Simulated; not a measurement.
Substrate model: Si(111) 1x1 surface, 6 top atoms, 3 bilayers, bottom bilayer H-capped and fixed, every top atom capped by H; cell 11.5 x 6.6 Å; one H replaced by OH; about 7 Å thick over the host's atoms, 18 atoms held. These are PBE-D3(BJ) (plane waves to 420 eV, PAW) values and carry that method's errors. Sampling: 1x2x1 k points. The slab states were run without spin polarisation. Slab thickness, cell and mesh are as stated and are not converged limits. Barriers come from a climbing-image nudged elastic band between relaxed ends, or a saddle search from its top (force threshold 0.05 eV/Å), without zero-point or thermal terms. A partial Hessian shows a single imaginary mode at the top, within the atoms moved. The ends were relaxed from one prepared geometry each.

The reaction: TMA exchanges a ligand with a surface O-H group and alkane forms. Bonds to break: O(47)-H(48), Al(a0)-C(a9). Bonds to form or keep: O(47)-Al(a0), H(48)-C(a9).

Relaxed start, atoms near the reaction:

```
atom    x (Å)  y (Å)   z (Å)
------  -----  -----  ------
Si(1)   1.925  3.342   9.510
H(15)   1.953  3.370  11.010
Si(16)  3.822  6.641   9.498
Si(17)  5.745  3.369   9.464
Si(18)  5.751  1.118   8.794
Si(19)  3.821  4.442   8.691
H(30)   3.812  6.574  10.998
Si(31)  7.673  6.640   9.518
Si(34)  7.683  4.441   8.716
H(45)   7.664  6.572  11.015
H(46)   9.594  3.396  11.010
O(47)   5.679  3.536  11.179
H(48)   5.493  4.454  11.462
Al(a0)  5.983  2.851  13.117
C(a1)   7.746  1.950  13.070
H(a2)   8.464  2.458  13.733
H(a3)   7.691  0.900  13.393
H(a4)   8.200  1.954  12.068
C(a5)   4.350  1.779  13.408
H(a6)   4.292  1.425  14.450
H(a7)   3.429  2.350  13.212
H(a8)   4.319  0.877  12.779
C(a9)   5.961  4.733  13.773
H(a10)  5.995  4.739  14.875
H(a11)  6.833  5.320  13.442
H(a12)  5.058  5.314  13.517
```

Problem. Predict the barrier and the reaction energy of this step.

Solution. Barrier 0.18 eV forward and 1.51 eV back, reaction energy -1.33 eV.

Problem. How long are the bonds that change, at the top of the path?

Solution. 
```json
[
 {"pair": "O(47)-H(48)", "start (Å)": "0.98", "top (Å)": "1.13", "end (Å)": "2.61"},
 {"pair": "O(47)-Al(a0)", "start (Å)": "2.08", "top (Å)": "1.93", "end (Å)": "1.72"},
 {"pair": "H(48)-C(a9)", "start (Å)": "2.37", "top (Å)": "1.57", "end (Å)": "1.10"},
 {"pair": "Al(a0)-C(a9)", "start (Å)": "1.99", "top (Å)": "2.10", "end (Å)": "3.06"}
]
```

Here TMA is trimethylaluminium monomer, Al(CH3)3.
